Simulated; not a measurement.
Start of a relaxation of (ZnSe)6/(HgS)6 zinc blende (001) superlattice on ZnSe (HgS held in this type, which need not be the stable form):

```xyz
24
Lattice="4.0540 0.0000 0.0000 0.0000 4.0540 0.0000 0.0000 0.0000 35.7681" Properties=species:S:1:pos:R:3 pbc="T T T"
Zn     0.0000     0.0000     0.0000
Se     2.0270     0.0000     1.4330
Zn     2.0270     2.0270     2.8661
Se     0.0000     2.0270     4.2991
Zn     0.0000     0.0000     5.7322
Se     2.0270     0.0000     7.1652
Zn     2.0270     2.0270     8.5982
Se     0.0000     2.0270    10.0313
Zn     0.0000     0.0000    11.4643
Se     2.0270     0.0000    12.8974
Zn     2.0270     2.0270    14.3304
Se     0.0000     2.0270    15.7634
Hg     0.0000     0.0000    17.2538
S      2.0270     0.0000    18.8014
Hg     2.0270     2.0270    20.3490
S      0.0000     2.0270    21.8967
Hg     0.0000     0.0000    23.4443
S      2.0270     0.0000    24.9919
Hg     2.0270     2.0270    26.5396
S      0.0000     2.0270    28.0872
Hg     0.0000     0.0000    29.6349
S      2.0270     0.0000    31.1825
Hg     2.0270     2.0270    32.7301
S      0.0000     2.0270    34.2778
```

All values below come from PBE (plane waves to 420 eV, PAW). Spin–orbit coupling is left out. Its k-point mesh 8×8×1, Fermi–Dirac width 0.01 eV.

Held fixed: cell quantities a, b, angles; free forces relaxed under 0.02 eV/Å.

### Question
What does it relax into, and how much energy is released?

### Answer
The energy falls by 0.333 eV, and the end has space group Pmm2, which the start had and the run cannot lower.

```xyz
24
Lattice="4.0540 0.0000 0.0000 0.0000 4.0540 0.0000 0.0000 0.0000 36.2653" Properties=species:S:1:pos:R:3 pbc="T T T"
Zn     0.0000     0.0000    -0.0068
Se     2.0270     0.0000     1.4277
Zn     2.0270     2.0270     2.8553
Se     0.0000     2.0270     4.2916
Zn     0.0000     0.0000     5.7221
Se     2.0270     0.0000     7.1576
Zn     2.0270     2.0270     8.5885
Se     0.0000     2.0270    10.0238
Zn     0.0000     0.0000    11.4552
Se     2.0270     0.0000    12.8908
Zn     2.0270     2.0270    14.3263
Se     0.0000     2.0270    15.7440
Hg     0.0000     0.0000    17.4958
S      2.0270     0.0000    19.0834
Hg     2.0270     2.0270    20.6787
S      0.0000     2.0270    22.2650
Hg     0.0000     0.0000    23.8583
S      2.0270     0.0000    25.4455
Hg     2.0270     2.0270    27.0375
S      0.0000     2.0270    28.6261
Hg     0.0000     0.0000    30.2164
S      2.0270     0.0000    31.8066
Hg     2.0270     2.0270    33.3946
S      0.0000     2.0270    34.9989
```
